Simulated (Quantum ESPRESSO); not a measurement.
**Habitual settings against a tight run: AuBr (I4_1/amd, 8 atoms in the cell)**

Self-consistent single point.

```
CELL_PARAMETERS angstrom
     -3.53161     3.53161     4.51609
      3.53161    -3.53161     4.51609
      3.53161     3.53161    -4.51609
ATOMIC_POSITIONS crystal
  Au 0.87500 0.62500 0.75000
  Au 0.37500 0.12500 0.25000
  Au 0.87500 0.12500 0.25000
  Au 0.87500 0.12500 0.75000
  Br 0.44733 0.94733 0.50000
  Br 0.69733 0.69733 0.00000
  Br 0.30267 0.30267 0.00000
  Br 0.05267 0.55267 0.50000
```

Computed with PBEsol, GBRV 1.5 ultrasoft (PBESOL) pseudopotentials (plane waves; Quantum ESPRESSO).

Base settings: ecutwfc = 40 Ry; ecutrho = 320 Ry; occupations = smearing; smearing = fd; degauss = 0.000734986 Ry; potentials = {Au: au_pbesol_v1.uspp.F.UPF, Br: br_pbesol_v1.4.uspp.F.UPF}; K_POINTS = automatic 3 3 3 0 0 0; conv_thr = 1e-11 Ry; mixing_beta = 0.7.

Tight run (finer mesh or higher cutoff; not a proven limit): ecutwfc: 40 Ry → 56 Ry; ecutrho: 320 Ry → 448 Ry; conv_thr: 1e-11 Ry → 7.3e-11 Ry; K_POINTS: automatic 3 3 3 0 0 0 → automatic 5 5 5 0 0 0. It gave top of the valence band (on the code's own zero) 5.27 eV; gap on the k-point mesh 1.77 eV; pressure 1.26 GPa; largest force (vector length) 0.455 eV/Å.

Quick runs, as changes from the base:
- A: the base itself
- B: ecutwfc: 40 Ry → 32 Ry; ecutrho: 320 Ry → 256 Ry; conv_thr: 1e-11 Ry → 7.3e-06 Ry; K_POINTS: automatic 3 3 3 0 0 0 → automatic 2 2 2 1 1 1
- C: ecutwfc: 40 Ry → 28 Ry; ecutrho: 320 Ry → 224 Ry; conv_thr: 1e-11 Ry → 7.3e-06 Ry; K_POINTS: automatic 3 3 3 0 0 0 → automatic 4 4 4 0 0 0
- D: ecutwfc: 40 Ry → 20 Ry; ecutrho: 320 Ry → 160 Ry; smearing: fd → mp; degauss: 0.000734986 Ry → 0.0147 Ry; K_POINTS: automatic 3 3 3 0 0 0 → automatic 4 4 4 0 0 0

Dashes: pressure of B, C, not trusted under this conv_thr with d or f elements.

Gaps are read on each run's own mesh, which may miss the band edges.

The count of work is k-points × plane waves × bands × iterations; it is no time. Core times come from one kind of shared machine and are given to one figure; runs under 30 s give none.

The starting cell comes from a database of computed structures (which also holds hypothetical and non-ambient phases and stackings), without a prior relaxation at this level. Its lattice was rescaled by a random factor within 2.5 % of one. Spin-orbit coupling is off.

```tsv
run	energy less tight (meV/atom)	pressure less tight (GPa)	largest miss in a force vector (eV/Å)	gap on the mesh less tight (eV)	count of work / tight	core time / tight (rough)
A	2.5	0.03	0.000	-0.002	0.24	0.3
B	-1.6	–	0.047	1.019	0.034	0.1
C	10.7	–	0.006	0.000	0.14	0.2
D	306.3	-11.63	0.004	0.002	0.12	0.1
```

Among the runs at the tight run's level, the energy misses run from 1.6 to 306.3 meV/atom.

Left out of this page: 2 runs of the series outside the window shown, repeating another row's setting, or not comparable.
